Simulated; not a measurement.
An ideal cubic perovskite cell is held by its symmetry; such compounds can tilt or shift off centre at room temperature. The starting structures come from a database of crystals and need not be the phases stable at ambient conditions.

 Where the default PAW files enter, the runs use the earlier of the program's two default sets.

Crystal: CsCaBr$_{3}$ (Pm-3m, cubic perovskite, not sure to be the ambient phase, 5 atoms a cell, 37.2 Å³ an atom); both levels run on this one cell.

Complex bands along the normal of (001) by the program (plane waves, PAW, no spin-orbit coupling). r2SCAN gives a gap of 5.20 eV and a slowest mid-gap decay of 0.329 1/Å.

Task: What does PBE give on the same cell, and what does that do to the current through 2 nm?

Result: Gap 4.48 eV, κ = 0.304 1/Å. The mid-gap transmission through 2 nm changes by exp(2 × 20 × (0.329 − 0.304)) = a factor of 2.7 against r2SCAN.

The program is an electronic-structure code.
